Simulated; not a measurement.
# Nb on the Si site (Nb_Si) (metastable 2H silicon carbide host)

Level of theory: PBE, PAW (plane waves to 420 eV). A 3×2×2 supercell of 96 sites was used; the energies come from a 2×2×2 shifted sampling of its zone. Site at the start: the Si site. Energies of charged states are corrected for periodic images (point charge plus alignment at distant sites). Dielectric constants: PBE linear response of the host. Host gap at this level: 2.31 eV. These values are not converged in cell size to better than tenths of an eV. The semilocal functional narrows the gap, so deep levels can fall outside it. Spin–orbit coupling is left out. Each state is the lowest found from its start.

Formation energies E_f are given with the Fermi level at the valence-band maximum. Chemical conditions: C-rich (Δμ(Si) = -0.40 eV, Δμ(Nb) = -0.86 eV, bounded by Nb5Si3 (I4/mcm); only phases computed here count, gases as isolated molecules at 0 K); Si-rich (Δμ(Si) = 0.00 eV, Δμ(Nb) = -1.10 eV, bounded by Nb5Si3 (I4/mcm); only phases computed here count, gases as isolated molecules at 0 K). Reference phases: Nb: bcc Nb, Si: silicon. The limits leave out NbC and NbSi2, which bound Nb more tightly under C-rich and Si-rich conditions, so the formation energies given are too low for real equilibrium; the transition levels don't depend on this.

```json
[
 {"charge": "+2*", "moment (μB)": "quenched", "largest move off a lattice site (Å)": "0.16", "image correction with alignment (eV)": "–", "E_f, C-rich (eV)": "–", "E_f, Si-rich (eV)": "–", "above the lowest spin state (eV)": "0.00"},
 {"charge": "+1", "moment (μB)": "not spin-polarised", "largest move off a lattice site (Å)": "0.16", "image correction with alignment (eV)": "0.38", "E_f, C-rich (eV)": "2.18", "E_f, Si-rich (eV)": "2.82", "above the lowest spin state (eV)": "0.00"},
 {"charge": "0", "moment (μB)": "1.0", "largest move off a lattice site (Å)": "0.22", "image correction with alignment (eV)": "0.00", "E_f, C-rich (eV)": "3.71", "E_f, Si-rich (eV)": "4.35", "above the lowest spin state (eV)": "0.00"},
 {"charge": "−1", "moment (μB)": "2.0", "largest move off a lattice site (Å)": "0.27", "image correction with alignment (eV)": "-0.02", "E_f, C-rich (eV)": "5.83", "E_f, Si-rich (eV)": "6.47", "above the lowest spin state (eV)": "0.00"},
 {"charge": "−1†", "moment (μB)": "not spin-polarised", "largest move off a lattice site (Å)": "0.28", "image correction with alignment (eV)": "-0.03", "E_f, C-rich (eV)": "–", "E_f, Si-rich (eV)": "–", "above the lowest spin state (eV)": "0.32"}
]
```

* At this level the carrier isn't localised at the defect: at charge +2 holes occupy the valence band. Such a state is shallow or no state of the defect, and this cell gives it no level.

† A higher spin state that isn't settled.

Starting moments that weren't kept: charge +2 began with 1 μB and ended with 0.0.

Transition levels above the valence-band maximum: ε(+1/0) = 1.53 eV; ε(0/−1) = 2.12 eV. On the lower envelope of the bound states, inside the gap: (+1/0) at 1.53 eV; (0/−1) at 2.12 eV.

Flagged in the runs: a host whose relaxation on this sampling wasn't shown to rest.
